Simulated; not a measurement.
Surface energy of the (11-1) surface of monoclinic HfO2 in its 1x1 cell (cut with top plane O, bottom plane O), outermost plane spacing 0.38 Å in the ideal cut, worked from total energies, which count from the potentials' own zero.

Method: PBE (plane waves to 420 eV, PAW).

Set-up: 48 atoms, Hf16O32, 12.0 Å thick at the start; mesh 4x4x1; 0.025 eV smearing; dipole correction on; all atoms relaxed; symmetry of the start imposed; no spin, no spin-orbit, no U.

```
quantity                                                 value
---------------------------------------------  ---------------
slab, Hf16O32                                  -269781.2676 eV
bulk cell, Hf4O8, on the slab's in-plane mesh   -67446.7199 eV
area of one face                                     44.630 Å²
```

**Question.** What surface energy follows, as the mean over the slab's two faces?

**Answer.** the slab holds N = 4 bulk cells, so E(slab) − N·E(bulk) = 5.612 eV. Divided by 2A = 89.26 Å² this is 62.9 meV/Å², and with 1 eV/Å² = 16.02 J/m², γ = 1.01 J/m².
